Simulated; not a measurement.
**Antifluorite Na2S**

Calculation: PBE0 (PAW).

Run with plane-wave cutoff 500 eV, 6×6×6 k mesh, gaussian smearing 0.02 eV, scalar-relativistic PAW data made under PBE.

Cell: relaxed with r²SCAN: a = 6.511 Å, b = 6.511 Å, c = 6.511 Å, α = 90.00°, β = 90.00°, γ = 90.00°.

```
Property                        Value
--------  ---------------------------
band gap  4.20 eV (on the SCF k mesh)
```
